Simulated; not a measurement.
The reference is PtS2 in the CdI2 type structure (space group P-3m1, No. 164; a = 3.5593 Å, c = 4.3847 Å as relaxed with PBEsol-D3(BJ), which pulls the layers of the bulk much too close together; layered).

One thing is altered: a free-standing slab of 1 layer (3 atoms, 3 a layer) is cut normal to the stacking axis, with 15 Å of vacuum and the in-plane cell relaxed.

Levels (PAW): PBEsol-D3(BJ) (420 eV, scalar-relativistic without spin-orbit coupling); r2SCAN (500 eV, scalar-relativistic without spin-orbit coupling); HSE06 (420 eV, no spin-orbit coupling).

One geometry, relaxed with PBEsol-D3(BJ), under each level:

| level | band gap | lowest conduction level above the VBM at special points |
|---|---|---|
| PBEsol-D3(BJ) | 1.81 eV | K 2.20 eV; M 2.99 eV; Γ 3.37 eV |
| r2SCAN | ? | ? |
| HSE06 | 2.72 eV | K 3.18 eV; M 4.02 eV; Γ 4.34 eV |

Question: Give the withheld r2SCAN results.

Answer: 
- r2SCAN, band gap: 2.10 eV
- r2SCAN, lowest conduction level above the VBM at special points: K 2.47 eV; M 3.27 eV; Γ 3.62 eV

Single points use the geometry relaxed with PBEsol-D3(BJ). HSE06 gaps are upper bounds (no full band path). Spin-orbit coupling, missing from the scalar runs, can matter with Pt. Stability against distortions was not tested. All final runs are without spin polarisation.
